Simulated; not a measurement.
Step 2 of the relaxation of N on the Si site in silicon, charge +1: positions (Å) and forces (eV/Å). Level of theory: PBE, PAW (plane waves to 420 eV). Γ-point k-points, no spin polarisation. The relaxation began from host sites, with small random moves.

```
216
Lattice="16.4100 0.0000 0.0000 0.0000 16.4100 0.0000 0.0000 0.0000 16.4100" Properties=species:S:1:pos:R:3:forces:R:3 pbc="T T T"
N      0.0246    -0.0023     0.0052   -0.1218   -0.0788    0.0357
Si    -0.0158     2.6876     2.6967   -0.0136    0.0533   -0.0355
Si     1.2763     1.2565     1.2741   -0.5305   -0.4923   -0.6400
Si     1.3645     4.0815     4.0868    0.0982   -0.0832   -0.1446
Si     2.6936    -0.0197     2.7179    0.0578   -0.1286   -0.1903
Si     2.7144     2.7033    -0.0077   -0.1902   -0.1153   -0.1143
Si     4.0817     1.3630     4.0862   -0.0129    0.1175   -0.0496
Si     4.0839     4.0835     1.3662   -0.0062   -0.0238    0.1803
Si     0.0034    -0.0041     5.4765   -0.0266    0.0180    0.0099
Si     0.0037     2.7315     8.2051   -0.0270    0.0284   -0.0185
Si     1.3722     1.3655     6.8400   -0.0046    0.0081   -0.0210
Si     1.3668     4.0998     9.5739   -0.0040   -0.0276    0.0446
Si     2.7387    -0.0022     8.2043   -0.0148   -0.0154    0.0170
Si     2.7336     2.7326     5.4651    0.0025   -0.0058    0.0374
Si     4.1002     1.3631     9.5763   -0.0082    0.0488   -0.0008
Si     4.1041     4.1024     6.8362   -0.0200   -0.0257    0.0010
Si     0.0005    -0.0056    10.9378   -0.0336    0.0280    0.0022
Si    -0.0119     2.6968    13.7345    0.3050   -0.0364   -0.0594
Si     1.3513     1.3657    12.3133   -0.0654    0.1291   -0.0074
Si     1.3650     4.1047    15.0517    0.0236   -0.0286   -0.0302
Si     2.6656     0.0232    13.7259    0.2253    0.0525   -0.0259
Si     2.7300     2.7297    10.9485   -0.0005    0.0070   -0.0410
Si     4.1067     1.3677    15.0424   -0.0391   -0.0198   -0.0276
Si     4.1009     4.0966    12.3086    0.0068    0.0152    0.0015
Si     0.0003     5.4733     0.0070   -0.0347   -0.0273   -0.0391
Si    -0.0020     8.2058     2.7384    0.0121    0.0028   -0.0262
Si     1.3643     6.8378     1.3676    0.0175    0.0426    0.0379
Si     1.3678     9.5763     4.0993   -0.0081   -0.0338    0.0305
Si     2.7302     5.4679     2.7315   -0.0221   -0.0529   -0.0038
Si     2.7334     8.2022    -0.0015    0.0415   -0.0235    0.0240
Si     4.0980     6.8351     4.0977    0.0489    0.0017    0.0138
Si     4.0994     9.5706     1.3688    0.0121    0.0165   -0.0388
Si     0.0001     5.4579     5.4612   -0.0642    0.0083   -0.0070
Si     0.0001     8.2037     8.2036   -0.0240   -0.0322    0.0412
Si     1.3658     6.8328     6.8354    0.0720   -0.0246   -0.0491
Si     1.3666     9.5720     9.5743    0.0555    0.0486    0.0103
Si     2.7327     5.4656     8.2053    0.0068    0.0239   -0.0024
Si     2.7359     8.2037     5.4669   -0.0491    0.0037    0.0070
Si     4.1003     6.8370     9.5702    0.0080   -0.0211    0.0110
Si     4.1047     9.5695     6.8324    0.0026   -0.0070    0.0438
Si    -0.0015     5.4565    10.9549    0.0777   -0.0197    0.0017
Si     0.0027     8.2028    13.6757   -0.0178    0.0174   -0.0232
Si     1.3685     6.8333    12.3100    0.0107    0.0167   -0.0187
Si     1.3713     9.5665    15.0426   -0.0456    0.0146   -0.0040
Si     2.7354     5.4647    13.6753   -0.0033   -0.0010    0.0041
Si     2.7364     8.2055    10.9397   -0.0300   -0.0206    0.0296
Si     4.1028     6.8334    15.0414   -0.0242   -0.0190    0.0415
Si     4.0989     9.5748    12.3127    0.0320    0.0180   -0.0353
Si     0.0039    10.9331    -0.0007    0.0015    0.0184   -0.0038
Si    -0.0073    13.7067     2.6880    0.3565    0.1538   -0.0500
Si     1.3668    12.3085     1.3594   -0.0066   -0.0921    0.1332
Si     1.3588    15.0400     4.1063   -0.0445   -0.1523   -0.0012
Si     2.7355    10.9400     2.7356   -0.0150    0.0370   -0.0305
Si     2.7090    13.6989     0.0163   -0.1615    0.2450    0.0402
Si     4.1000    12.3068     4.1042    0.0417   -0.0013   -0.0307
Si     4.1087    15.0371     1.3726   -0.0555    0.0699    0.0169
Si    -0.0029    10.9504     5.4574    0.1064    0.0395   -0.0200
Si    -0.0011    13.6711     8.2062    0.0073    0.0346    0.0297
Si     1.3635    12.3084     6.8378    0.0202   -0.0196   -0.0320
Si     1.3707    15.0399     9.5725   -0.0343    0.0080   -0.0442
Si     2.7336    10.9378     8.1999    0.0067   -0.0019    0.0280
Si     2.7332    13.6719     5.4681   -0.0231    0.0014    0.0166
Si     4.1015    12.3070     9.5728   -0.0419   -0.0153    0.0132
Si     4.0997    15.0383     6.8351    0.0181   -0.0006    0.0108
Si    -0.0016    10.9468    10.9468   -0.0666    0.0140    0.0066
Si    -0.0160    13.6995    13.6896   -0.0464    0.1351    0.2801
Si     1.3612    12.3235    12.3224    0.2013    0.0125    0.0226
Si     1.2554    15.1472    15.1464   -0.5395    0.4086    0.6487
Si     2.7284    10.9422    13.6806    0.0063    0.0422   -0.0126
Si     2.7299    13.6778    10.9426    0.0410   -0.0167    0.0427
Si     4.0806    12.3246    15.0497   -0.0037    0.0304   -0.1936
Si     4.0695    15.0526    12.3350   -0.1032   -0.0784    0.0696
Si     5.4704    -0.0010    -0.0010   -0.0220   -0.0104    0.0263
Si     5.4680     2.7270     2.7314   -0.0530    0.0078   -0.0022
Si     6.8374     1.3673     1.3639    0.0348   -0.0203    0.0095
Si     6.8338     4.0958     4.1015    0.0090    0.0318    0.0236
Si     8.2065    -0.0020     2.7341   -0.0391    0.0394    0.0037
Si     8.2076     2.7355    -0.0019   -0.0219    0.0006    0.0047
Si     9.5717     1.3639     4.1026    0.0195    0.0004   -0.0080
Si     9.5738     4.1003     1.3681    0.0182   -0.0345    0.0026
Si     5.4615    -0.0016     5.4649   -0.0217   -0.0848   -0.0586
Si     5.4711     2.7347     8.2077   -0.0408   -0.0245    0.0119
Si     6.8320     1.3638     6.8383    0.0074    0.0884   -0.0519
Si     6.8393     4.0998     9.5740   -0.0128    0.0484   -0.0025
Si     8.2030    -0.0003     8.2048    0.0098   -0.0357    0.0385
Si     8.2080     2.7323     5.4716   -0.0412   -0.0119    0.0153
Si     9.5746     1.3672     9.5758    0.0625    0.0383   -0.0017
Si     9.5744     4.1017     6.8395    0.0057   -0.0033   -0.0157
Si     5.4577    -0.0015    10.9512   -0.0089    0.0657    0.0756
Si     5.4718     2.7314    13.6726    0.0016    0.0425    0.0054
Si     6.8408     1.3679    12.3099   -0.0051   -0.0358   -0.0360
Si     6.8350     4.1022    15.0430    0.0361   -0.0247   -0.0233
Si     8.2083     0.0002    13.6778   -0.0287   -0.0107   -0.0196
Si     8.2087     2.7350    10.9390   -0.0277   -0.0190    0.0278
Si     9.5733     1.3649    15.0437    0.0290    0.0480   -0.0156
Si     9.5740     4.1004    12.3085    0.0273    0.0054    0.0182
Si     5.4633     5.4583     0.0024   -0.0520    0.0053   -0.0854
Si     5.4715     8.2039     2.7316   -0.0370   -0.0161    0.0114
Si     6.8342     6.8318     1.3670    0.0181    0.0191    0.0102
Si     6.8364     9.5722     4.0978    0.0433   -0.0328    0.0406
Si     8.2024     5.4662     2.7319    0.0089   -0.0031    0.0392
Si     8.2075     8.2071    -0.0030   -0.0106   -0.0235    0.0362
Si     9.5705     6.8375     4.0995    0.0112   -0.0309    0.0068
Si     9.5818     9.5776     1.3657   -0.0192    0.0107    0.0477
Si     5.4672     5.4707     5.4697    0.0299   -0.0034   -0.0345
Si     5.4702     8.2010     8.2054    0.0122    0.0303   -0.0198
Si     6.8404     6.8367     6.8350   -0.0300   -0.0111    0.0147
Si     6.8370     9.5705     9.5754   -0.0140    0.0061   -0.0362
Si     8.2049     5.4673     8.2024    0.0015    0.0199    0.0348
Si     8.2064     8.2029     5.4693   -0.0123    0.0470   -0.0246
Si     9.5702     6.8398     9.5720   -0.0038   -0.0325   -0.0052
Si     9.5751     9.5729     6.8354   -0.0446   -0.0146    0.0108
Si     5.4660     5.4684    10.9410    0.0046   -0.0221   -0.0282
Si     5.4676     8.2030    13.6780    0.0127    0.0085   -0.0300
Si     6.8343     6.8368    12.3042   -0.0041    0.0058    0.0319
Si     6.8319     9.5751    15.0435    0.0051    0.0300   -0.0599
Si     8.2043     5.4717    13.6726   -0.0310   -0.0405    0.0052
Si     8.2015     8.2036    10.9408    0.0388    0.0211    0.0176
Si     9.5740     6.8323    15.0393    0.0429   -0.0085   -0.0128
Si     9.5717     9.5720    12.3112   -0.0215    0.0001   -0.0256
Si     5.4609    10.9486    -0.0011   -0.0287    0.0007    0.1135
Si     5.4734    13.6735     2.7355   -0.0065   -0.0420    0.0704
Si     6.8376    12.3077     1.3694    0.0124   -0.0167   -0.0245
Si     6.8409    15.0410     4.1020   -0.0304    0.0210    0.0081
Si     8.2081    10.9385     2.7352    0.0054    0.0234   -0.0171
Si     8.2026    13.6771     0.0017    0.0153    0.0114    0.0074
Si     9.5768    12.3088     4.1030    0.0130    0.0068   -0.0286
Si     9.5725    15.0463     1.3692    0.0238   -0.0301   -0.0459
Si     5.4712    10.9373     5.4668    0.0026    0.0361    0.0179
Si     5.4682    13.6704     8.2054    0.0009    0.0457   -0.0082
Si     6.8378    12.3057     6.8402    0.0121   -0.0105   -0.0443
Si     6.8304    15.0398     9.5791   -0.0029   -0.0331   -0.0135
Si     8.2044    10.9370     8.2049    0.0272    0.0107    0.0273
Si     8.2081    13.6764     5.4715   -0.0222   -0.0314    0.0007
Si     9.5738    12.3064     9.5762   -0.0543    0.0012   -0.0404
Si     9.5771    15.0413     6.8353    0.0275    0.0005   -0.0399
Si     5.4697    10.9416    10.9391   -0.0209   -0.0254    0.0362
Si     5.4568    13.6849    13.6799    0.0125   -0.0359    0.0021
Si     6.8310    12.3129    12.3090   -0.0321   -0.0045    0.0343
Si     6.8364    15.0444    15.0424    0.0061   -0.0173   -0.0006
Si     8.2018    10.9444    13.6763    0.0102   -0.0063    0.0127
Si     8.2017    13.6739    10.9432    0.0337    0.0179   -0.0127
Si     9.5729    12.3131    15.0449    0.0061   -0.0396    0.0123
Si     9.5726    15.0430    12.3091    0.0003   -0.0268    0.0250
Si    10.9422     0.0023    -0.0010   -0.0025   -0.0420    0.0168
Si    10.9416     2.7289     2.7369   -0.0187    0.0289   -0.0045
Si    12.3097     1.3597     1.3708   -0.0012    0.0278    0.0592
Si    12.3056     4.1017     4.1000    0.0184   -0.0366    0.0319
Si    13.7346     0.0041     2.6871   -0.0538    0.0757   -0.0448
Si    13.7165     2.7002     0.0318   -0.1053   -0.0289    0.0166
Si    15.0513     1.3579     4.0995   -0.0726    0.0399    0.1107
Si    15.0420     4.1034     1.3707    0.0640    0.0585    0.0761
Si    10.9541    -0.0028     5.4557   -0.0128    0.0798    0.0198
Si    10.9454     2.7348     8.2041   -0.0287   -0.0420    0.0003
Si    12.3114     1.3681     6.8306   -0.0040   -0.0101    0.0258
Si    12.3092     4.0992     9.5757    0.0083    0.0520   -0.0081
Si    13.6723     0.0024     8.2071    0.0189   -0.0119   -0.0426
Si    13.6794     2.7340     5.4661   -0.0088    0.0010   -0.0455
Si    15.0435     1.3668     9.5699    0.0022   -0.0023    0.0457
Si    15.0434     4.1013     6.8358    0.0273   -0.0461    0.0179
Si    10.9475    -0.0014    10.9522    0.0078   -0.0487   -0.0125
Si    10.9486     2.7304    13.6772   -0.0234   -0.0145    0.0165
Si    12.3281     1.3611    12.3259    0.1218    0.1091    0.1032
Si    12.3294     4.0816    15.0462    0.0890   -0.0707   -0.0941
Si    13.7206    -0.0163    13.7247   -0.0251   -0.0316   -0.0141
Si    13.6783     2.7333    10.9445    0.0354   -0.0339    0.0388
Si    15.1355     1.2715    15.1669    0.6090   -0.6534    0.4865
Si    15.0448     4.0812    12.3376   -0.1816   -0.0275    0.0111
Si    10.9476     5.4584    -0.0004    0.0356   -0.0007    0.0619
Si    10.9405     8.2034     2.7314    0.0242    0.0090    0.0257
Si    12.3102     6.8382     1.3640    0.0046   -0.0346    0.0062
Si    12.3089     9.5747     4.1017   -0.0309   -0.0380    0.0052
Si    13.6734     5.4671     2.7372   -0.0095    0.0554    0.0021
Si    13.6769     8.2094     0.0010   -0.0025   -0.0062    0.0003
Si    15.0437     6.8361     4.1047   -0.0177   -0.0158   -0.0245
Si    15.0410     9.5755     1.3709    0.0082   -0.0103    0.0071
Si    10.9401     5.4681     5.4687    0.0010    0.0338    0.0066
Si    10.9377     8.2060     8.2045    0.0261   -0.0215   -0.0109
Si    12.3097     6.8380     6.8384   -0.0322   -0.0101   -0.0013
Si    12.3062     9.5719     9.5699   -0.0162   -0.0164    0.0276
Si    13.6792     5.4689     8.2048   -0.0466   -0.0205    0.0131
Si    13.6761     8.2060     5.4702    0.0098    0.0029    0.0084
Si    15.0395     6.8307     9.5801    0.0047    0.0109    0.0012
Si    15.0464     9.5767     6.8340   -0.0998    0.0306   -0.0072
Si    10.9375     5.4695    10.9403    0.0138   -0.0005   -0.0148
Si    10.9416     8.2041    13.6779    0.0010    0.0132   -0.0039
Si    12.3068     6.8337    12.3095   -0.0088    0.0164   -0.0088
Si    12.3104     9.5755    15.0435   -0.0004   -0.0076   -0.0121
Si    13.6780     5.4718    13.6811    0.0074   -0.0420    0.0182
Si    13.6716     8.2042    10.9404    0.0232    0.0195    0.0267
Si    15.0447     6.8416    15.0463   -0.0023   -0.0179    0.0016
Si    15.0429     9.5757    12.3094   -0.0048   -0.0516    0.0094
Si    10.9544    10.9513     0.0024    0.0253    0.0811   -0.0955
Si    10.9478    13.6796     2.7286   -0.0118    0.0013    0.0277
Si    12.3369    12.3338     1.3659    0.0855    0.0675    0.0700
Si    12.3315    15.0441     4.0813    0.1219   -0.1063   -0.1214
Si    13.6743    10.9442     2.7373    0.0389    0.0305   -0.0423
Si    13.7414    13.7225    -0.0097   -0.1471    0.0123   -0.1601
Si    15.0476    12.3306     4.0762   -0.2211    0.0003    0.0339
Si    15.1817    15.1616     1.2338    0.5226    0.6307   -0.4504
Si    10.9407    10.9384     5.4699    0.0175    0.0223   -0.0079
Si    10.9377    13.6753     8.2048    0.0418   -0.0265    0.0054
Si    12.3102    12.3053     6.8356   -0.0088    0.0276    0.0070
Si    12.3040    15.0469     9.5712    0.0031   -0.0230    0.0129
Si    13.6748    10.9399     8.2099    0.0446    0.0157   -0.0367
Si    13.6801    13.6790     5.4673    0.0005   -0.0274   -0.0250
Si    15.0403    12.3127     9.5788   -0.0157   -0.0091   -0.0061
Si    15.0423    15.0398     6.8424   -0.0090    0.0370    0.0051
Si    10.9388    10.9385    10.9388    0.0321   -0.0032    0.0501
Si    10.9422    13.6739    13.6755   -0.0024    0.0074   -0.0119
Si    12.3097    12.3078    12.3086   -0.0339   -0.0152   -0.0152
Si    12.3096    15.0420    15.0457    0.0101   -0.0714    0.0228
Si    13.6773    10.9438    13.6770   -0.0116   -0.0067    0.0021
Si    13.6687    13.6824    10.9433    0.0147   -0.0234   -0.0113
Si    15.0516    12.3064    15.0448   -0.0220   -0.0631   -0.0693
Si    15.0449    15.0425    12.3117   -0.0644    0.0196   -0.1097
```

The cell's energy here lies 0.39 eV above the relaxed end, reached after 6 steps.
